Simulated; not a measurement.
**TiAl (1 0 1) on corundum (0 0 1) (film strained to the substrate, started from cuts of the bulks and a machine-learned relaxation)**

A periodic stack without vacuum, TiAl (1 0 1) on corundum (0 0 1) (film strained to the substrate, started from cuts of the bulks and a machine-learned relaxation): substrate slab Al24O36, film Ti12Al12, surface cells [[-1, 1], [-1, -1]] and [[3, 0], [0, 1]], film strained by -2.9 and -1.7 %, outermost planes Al/Al and AlTi/AlTi as cut, which need not be the usual terminations and can put a slab off its formula.

The start was prepared with a machine-learned potential, and the result is one local minimum, with the in-plane cell held and forces under 0.04 eV/Å; the film can end far from its bulk form.

All values below come from PBE (plane waves to 420 eV, PAW). Scalar-relativistic, without spin–orbit coupling; the runs are not spin-polarised; PBE gaps are too small against experiment. Its k-point mesh 3×6×1, Fermi–Dirac width 0.05 eV.

```
Property                                                                                   Result
--------------------------------------------------------------------------------  ---------------
interface area                                                                            40.1 Å²
period                                                                                    23.44 Å
gaps between the outermost planes at the two interfaces                           1.80 and 1.73 Å
Al–Ti contacts across the interfaces within 1.22 times the sum of covalent radii   7, mean 2.83 Å
Al–Al contacts across the interfaces within 1.22 times the sum of covalent radii   6, mean 2.75 Å
O–Ti contacts across the interfaces within 1.22 times the sum of covalent radii    3, mean 2.15 Å
Al–O contacts across the interfaces within 1.22 times the sum of covalent radii    1, mean 2.19 Å
```

```xyz
84
Lattice="8.3273 -0.0013 -0.1746 -0.0011 4.8079 -0.0881 0.5304 -1.0434 23.4551" Properties=species:S:1:pos:R:3 pbc="T T T"
Al     3.8652     2.1206     2.7758
Al     8.0861    -0.3202     2.8185
Al     2.3981    -0.2684     1.1691
Al     6.5950     2.1879     1.0643
Al     5.2279    -0.2791     2.5045
Al     1.0721     2.0939     2.5814
Al     2.5448    -0.2456     4.7206
Al     6.6903     2.1616     4.5696
O      0.9154     0.4849     1.7286
O      5.1264     2.9026     1.6448
O      3.8667     0.5603     1.6406
O      8.0230     2.9808     1.6376
O      3.9909     3.7935     3.7561
O      8.1484     1.3594     3.7152
O      6.5784     3.8453     3.6868
O      2.4103     1.4030     3.8231
O      5.2970     1.2180     3.7327
O      1.1397     3.6104     3.8420
O      6.5548     0.4003     1.2813
O      2.4520     2.7986     1.5567
Al     2.5962    -0.1946     7.4025
Al     6.7556     2.2100     7.2546
Al     5.3195    -0.2329     5.1372
Al     1.1682     2.1695     5.2051
Al     3.9756     2.2025     6.8193
Al     8.1288    -0.2048     6.7629
Al     5.4091    -0.1622     9.0165
Al     1.2415     2.2443     9.0552
O      3.8438     0.5186     6.0090
O      8.0008     2.9171     5.8671
O      2.5647     3.1181     6.0039
O      6.7178     0.7161     5.9458
O      2.7239     1.4946     8.2062
O      6.8871     3.8968     8.0562
O      5.2772     1.4918     8.1485
O      1.1029     3.8902     8.1845
O      4.0065     3.6917     8.1356
O      8.1640     1.3004     8.0923
O      1.2941     0.5211     6.0686
O      5.4552     2.9219     5.9165
Al     5.4357    -0.1255    11.6571
Al     1.3071     2.3033    11.6717
Al     4.0271     2.2502     9.5088
Al     8.1963    -0.1523     9.4388
Al     2.7086    -0.1030    11.4149
Al     6.8195     2.2464    11.2464
Al     4.0931     2.2802    13.0434
Al     8.2660     0.0172    12.9048
O      6.7264     0.5765    10.3313
O      2.5339     3.0399    10.3753
O      5.4596     3.1874    10.3140
O      1.2738     0.7682    10.4373
O      1.3991     3.8616    12.7346
O      5.5455     1.5084    12.4136
O      4.0345     3.9614    12.4880
O      8.1883     1.6385    12.3539
O      2.6540     1.4125    12.4980
O      6.7702     3.8686    12.6435
O      4.1439     0.5814    10.3506
O      8.2976     3.0422    10.2781
Ti     4.1296     3.7283    15.4028
Ti     6.7998     3.6806    14.7590
Ti     1.4106     3.7214    14.9775
Al     2.7555     1.3402    15.3256
Al     5.5039     1.3216    15.3024
Al     8.2729     1.2960    15.2650
Ti     4.1813     2.1561    17.6996
Ti     6.9520     2.2495    17.5497
Ti     1.4002     2.2058    17.6181
Al     2.7648    -0.2139    17.6688
Al     5.5887    -0.2051    17.5998
Al     8.3385    -0.2006    17.4443
Ti     4.2280     0.6600    20.0241
Ti     7.0055     0.5583    19.8214
Ti     1.4502     0.6561    19.9739
Al     2.8281     3.0489    19.9546
Al     5.6605     3.0238    19.9529
Al     8.3750     3.0266    19.8529
Ti     4.2757     3.8910    22.1688
Ti     7.0770     3.9042    22.5867
Ti     1.5126     3.8991    22.1958
Al     2.9142     1.4377    22.8465
Al     5.6857     1.5048    22.1900
Al     8.4451     1.4996    22.0982
```
